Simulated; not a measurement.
L1₀ (CuAu-type) CuAu was calculated with r²SCAN (plane waves, PAW).

Numerical settings: plane-wave cutoff 600 eV, 24×24×18 k mesh (along the axes of the cell as run), Fermi–Dirac smearing of a width set by the program, no spin polarisation, scalar-relativistic PAW data made under PBE.

Computed at the level's own relaxed cell. The elastic constants refer to the axes of the primitive tetragonal cell: x and y lie along the shortest in-plane Cu–Cu vectors (the face diagonals of the usual fcc-like cell), z along c.

Task: Give the computed elastic constant C44, Young modulus, elastic constant C66, Voigt–Reuss–Hill bulk modulus, elastic constant C33, elastic constant C11, elastic constant C12 and elastic constant C13.

Result: 
elastic constant C44: 65.5 GPa
Young modulus: 81.2 GPa
elastic constant C66: 40.2 GPa
Voigt–Reuss–Hill bulk modulus: 157 GPa
elastic constant C33: 165 GPa
elastic constant C11: 174 GPa
elastic constant C12: 149 GPa
elastic constant C13: 152 GPa

Elastic constants are with the ions relaxed.

Spin–orbit coupling is not included; it can shift volumes and moduli of such heavy elements.

The computed numbers hold no vibrational or temperature effects.

Cost on a shared machine: about 60 core-minutes (a rough figure).
